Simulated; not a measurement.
Unnamed-code run on LaCuSeO (P4/nmm, 8 atoms in the cell): self-consistent single point.

Method of the run: PBEsol, default PAW files made with PBE (plane waves; the unnamed code).

The change in words: lattice scaled by 0.98. Reference geometry:
```
CELL_PARAMETERS angstrom
      4.06951     0.00000     0.00000
      0.00000     4.06951     0.00000
      0.00000     0.00000     8.82454
ATOMIC_POSITIONS crystal
  La 0.00000 0.50000 0.85998
  La 0.50000 0.00000 0.14002
  Cu 0.50000 0.50000 0.50000
  Cu 0.00000 0.00000 0.50000
  Se 0.00000 0.50000 0.33079
  Se 0.50000 0.00000 0.66921
  O  0.50000 0.50000 0.00000
  O  0.00000 0.00000 0.00000
```

Reference input (self-consistent single point, DFT, PBEsol, plane waves, default PAW files made with PBE): kpoints.mp_grid.grid = 5 5 3; hamiltonian.xc = pbesol; hamiltonian.pseudopotentials = {kind: paw} (the program's default PAW files); scf.occupations.method = fixed. This run's input differs from it in these lines:

```diff
@@ -2,13 +2,13 @@
   lattice:
-    - [4.069510, 0.000000, 0.000000]
-    - [0.000000, 4.069510, 0.000000]
-    - [0.000000, 0.000000, 8.824540]
+    - [3.988120, 0.000000, 0.000000]
+    - [0.000000, 3.988120, 0.000000]
+    - [0.000000, 0.000000, 8.648049]
   atoms:
-    - { symbol: La, position_ang: [0.000000, 2.034755, 7.588928] }
-    - { symbol: La, position_ang: [2.034755, 0.000000, 1.235612] }
-    - { symbol: Cu, position_ang: [2.034755, 2.034755, 4.412270] }
-    - { symbol: Cu, position_ang: [0.000000, 0.000000, 4.412270] }
-    - { symbol: Se, position_ang: [0.000000, 2.034755, 2.919070] }
-    - { symbol: Se, position_ang: [2.034755, 0.000000, 5.905470] }
-    - { symbol: O, position_ang: [2.034755, 2.034755, 0.000000] }
+    - { symbol: La, position_ang: [0.000000, 1.994060, 7.437149] }
+    - { symbol: La, position_ang: [1.994060, 0.000000, 1.210900] }
+    - { symbol: Cu, position_ang: [1.994060, 1.994060, 4.324025] }
+    - { symbol: Cu, position_ang: [0.000000, 0.000000, 4.324025] }
+    - { symbol: Se, position_ang: [0.000000, 1.994060, 2.860688] }
+    - { symbol: Se, position_ang: [1.994060, 0.000000, 5.787361] }
+    - { symbol: O, position_ang: [1.994060, 1.994060, 0.000000] }
     - { symbol: O, position_ang: [0.000000, 0.000000, 0.000000] }
```

Output (repeated stretches shortened):

```
SCF iter   1: F=—  HF=-37481.441803 eV  |F-HF|=—  |Δ(HF+E_count)|=         —  Δρ=1.28e-2  dr2=1.72e-1  ethr=1.77e-3  ⟨swp⟩=5.5  Hψ=2435  notcnv=0  defer=75
all-band conjugate gradients solve this SCF's bands
preconditioner: auto → Resta (q_TF=auto, 2.604 Å⁻¹)
SCF iter   2: F=—  HF=-37481.415799 eV  |F-HF|=—  |Δ(HF+E_count)|=   2.60e-2  Δρ=6.97e-3  dr2=4.77e-2  ethr=1.65e-4  ⟨swp⟩=2.9  Hψ=1524  notcnv=0  defer=106
   [... lines left out ...]
SCF iter   6: F=—  HF=-37481.404021 eV  |F-HF|=—  |Δ(HF+E_count)|=   2.77e-5  Δρ=1.04e-4  dr2=1.09e-5  ethr=9.73e-8  ⟨swp⟩=2.0  Hψ=1250  notcnv=0  defer=80
SCF iter   7: F=—  HF=-37481.403977 eV  |F-HF|=—  |Δ(HF+E_count)|=   4.39e-5  Δρ=2.42e-5  dr2=5.67e-7  ethr=1.05e-8  ⟨swp⟩=2.0  Hψ=1279  notcnv=0  defer=77
SCF iter   8: F=—  HF=-37481.403977 eV  |F-HF|=—  |Δ(HF+E_count)|=   2.73e-7  Δρ=1.50e-5  dr2=2.85e-7  ethr=9.62e-11  ⟨swp⟩=11.9  Hψ=3853  notcnv=0
SCF iter   9: F=-37481.403977 eV  HF=-37481.403977 eV  |F-HF|=1.19e-8  |Δ(HF+E_count)|=   1.80e-8  Δρ=2.01e-6  dr2=4.74e-9  ethr=9.62e-11  ⟨swp⟩=3.5  Hψ=2808  notcnv=0
SCF 1 converged in 9 iterations: F = -37481.403977 eV  dr2 = 4.74e-9
Free energy (F): -37481.403977 eV
Internal energy: -37481.403977 eV  (E = F + TS)
E sigma→0 (E₀):  -37481.403977 eV
Fermi energy:    12.797339 eV
--- Forces (eV/Å), atoms counted from 1 ---
  atom   1  La     0.00000000     0.00000000    -0.63316938
  atom   2  La     0.00000000     0.00000000     0.63316938
  atom   3  Cu     0.00000000     0.00000000     0.00000000
  atom   4  Cu     0.00000000     0.00000000     0.00000000
  atom   5  Se     0.00000000     0.00000000    -0.06299633
  atom   6  Se     0.00000000     0.00000000     0.06299633
  atom   7  O      0.00000000     0.00000000     0.00000000
  atom   8  O      0.00000000     0.00000000     0.00000000
--- Stress (GPa, compression-positive) ---
        2.516180       0.000000       0.000000
        0.000000       2.516180       0.000000
        0.000000       0.000000       1.834224
  P = ⅓ Tr σ = 2.2889 GPa (22.889 kbar)
  The stress holds the Pulay correction. Without it, at fixed plane waves, as pw.x and ABINIT print it: P = 2.0816 GPa
```

The run converged in 9 iterations. Against the reference run the free energy falls by 7.6 meV/atom, the pressure goes from -4.17 to 2.29 GPa, the largest force goes from 0.214 to 0.633 eV/Å and the gap on the mesh goes from 1.432 to 1.447 eV.

The starting cell comes from a database of computed structures (which also holds hypothetical and non-ambient phases and stackings), without a prior relaxation at this level. For this run, on top of that: lattice scaled by 0.98. The unnamed code's pressure includes its estimate of the finite-basis (Pulay) stress.

Keys are those of the unnamed code.
